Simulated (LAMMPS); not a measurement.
LAMMPS 22 Jul 2025, classical MD, EAM (Cu_mishin1.eam.alloy): Cu, 500000 atoms.

* **task**: MD, nve
* **potential**: EAM, Cu_mishin1.eam.alloy
* **copies of the repeat unit**: 50×50×50
* **shape (slab and sphere leave vacuum in the box)**: slab
* **temperature**: 800 K
* **steps**: 300
* **timestep**: 2 fs
* **neighbor skin**: 2 Å
* **neigh_modify**: every 1 delay 0 check yes
* **thermo**: 100
* **processors**: 1 1 64
* **newton**: on (default)
* **atom_modify sort (bins of 2 Å where set)**: 1000 (default)
* **comm_style**: brick (default)
* **box**: 180.8 × 180.8 × 542.2 Å, the slab in its lowest third along z, the rest vacuum
* **start**: generated fcc lattice, warmed in an untimed run
* **compared values**: energy and forces of the first step, drift over the run

Machine: one whole node, Arm Neoverse V2, 96 cores on 1 socket, no SMT, 1 L3 cache group; 94 cores' worth of CPU time may be used.

Run on 64 ranks, it takes 11 s from launch to exit:

```bash
# ahead of the timed run: OMP_NUM_THREADS=1 mpirun -np 48 lmp -in in.warm -log none -nocite
OMP_NUM_THREADS=1 mpirun -np 64 lmp -in in.lmp -log log.lammps -nocite
```

From its output:

```
  using 1 OpenMP thread(s) per MPI task
  1 by 1 by 64 MPI processor grid
  500000 atoms
  master list distance cutoff = 7.50679
  ghost atom cutoff = 7.50679
Per MPI rank memory allocation (min/avg/max) = 3.298 | 10.32 | 25.21 Mbytes
95.1% CPU use with 64 MPI tasks x 1 OpenMP threads
...
Loop time of 10.2291 on 64 procs for 300 steps with 500000 atoms

Performance: 5.068 ns/day, 4.736 hours/ns, 29.328 timesteps/s, 14.664 Matom-step/s
95.1% CPU use with 64 MPI tasks x 1 OpenMP threads

MPI task timing breakdown:
Section |  min time  |  avg time  |  max time  |%varavg| %total
---------------------------------------------------------------
Pair    | 0.15498    | 3.2884     | 9.5219     | 223.7 | 32.15
Neigh   | 8.016e-05  | 0.087454   | 0.31937    |  42.0 |  0.85
Comm    | 0.00017346 | 0.4315     | 4.5899     | 130.6 |  4.22
Output  | 0.00038264 | 0.0022427  | 0.0031438  |   2.5 |  0.02
Modify  | 6.4809e-05 | 0.015865   | 0.057386   |  17.6 |  0.16
Other   |            | 6.404      |            |       | 62.60

Nlocal:         7812.5 ave       25000 max           0 min
Histogram: 41 0 1 1 0 0 0 0 8 13
Nghost:        17829.5 ave       56684 max           0 min
Histogram: 40 1 0 0 2 0 2 0 0 19
Neighs:         558426 ave 1.89638e+06 max           0 min
Histogram: 41 2 0 0 0 0 0 5 5 11

Total # of neighbors = 35739285
Ave neighs/atom = 71.47857
Neighbor list builds = 8
Dangerous builds = 0
```

Each time is the median wall time of two to five repeats, run one at a time on the otherwise empty machine; start-up is included. Processes are pinned to neighbouring cores unless said otherwise. The times hold for this build (PyPI wheel: MPICH, OPENMP and OPT packages). Scratch files lie in a memory file system. A preparatory run goes ahead and isn't timed.

Q: Read the timing block: which change would cut the largest part, on the same cores and with the result kept within 1.0 meV/atom in energy, 10 meV/Å in forces on 48 atoms, 0.20 meV an atom in drift of the total energy?

A: The largest part is other (Other), 60 % of the time. One change that relieves it (others may too): going from processors = 1 1 64 to processors = * * 1, one of the fastest among the values tried that keep the result: 11 s to 3.4 s (3.1× as fast). The largest move is in other (Other): 6.4 s to 0.029 s. The slowest rank's pair time is 2.90 times the mean in the first run and 1.01 times in the second; the others wait. As resolved by the program: grid of ranks 1 by 1 by 64 against 8 by 8 by 1. These two results differ by: energy equal as printed, forces on 48 atoms equal as printed, drift of the total energy equal as printed. Others tried: processors = 8 8 1 (3.4 s); processors = 64 1 1 (5.3 s); processors = 4 4 4 (9.1 s); processors = * * * (default) (9.3 s). 1 planned setting was not run, for want of time.
